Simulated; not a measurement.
**By hand: formation energy of the neutral As_Al in AlAs (zinc blende, F-43m)**

Subject: the formation energy of the neutral As_Al in AlAs (zinc blende, F-43m). Reaction: As (R-3m) + 32 AlAs (zinc blende) → cell A + Al (fcc).

A: a supercell of 64 sites of AlAs (zinc blende, F-43m) with As on an Al site (4 As at 2.59 Å); spin state with PBE: run without spin.

Setting: static, neutral cells (PAW) whose structures rest at the PBE+D3(BJ) level. The program runs with its PAW set soft_1. Larger cells are relaxed from a start prepared with the learned potential CHGNet till forces fall under 0.03 eV/Å, which some starts already meet. Space groups of crystals are read within 0.01 Å. Mesh and cell size may move defect energies by 0.1 eV or more. The value holds for the reservoirs listed; other chemical potentials shift it. Cell A has symmetry P-43m within 0.02 Å and got no random move, so less symmetric positions, which may lie lower, weren't tried.

Total energies of the cells in eV, at zero smearing width. They compare only within one column; the weights balance every element.

| cell | atoms | weight | PBE+D3(BJ) |
|---|---|---|---|
| A: AlAs:As_Al | 64 | +1 | -176964.24191 |
| Al (fcc) | 1 | +1 | -537.84889 |
| As (R-3m) | 2 | −1/2 | -9713.12219 |
| AlAs (zinc blende) | 64 | −1 | -172647.81626 |

PBE+D3(BJ): (-176964.24191) + (-537.84889) − 1/2 × (-9713.12219) − (-172647.81626) = 2.287 eV.

What follows from the PBE+D3(BJ) value: It is the energy of the reaction as written, with both elements as reservoirs. Al metal and solid As react to AlAs, so the crystal can't be in equilibrium with both at once, and the value doesn't give an equilibrium share of defects by a Boltzmann factor. In equilibrium with solid As, the chemical potential of Al lies below that of the metal, which lowers the formation energy; in equilibrium with Al metal, that of As lies below that of the solid, which raises it.
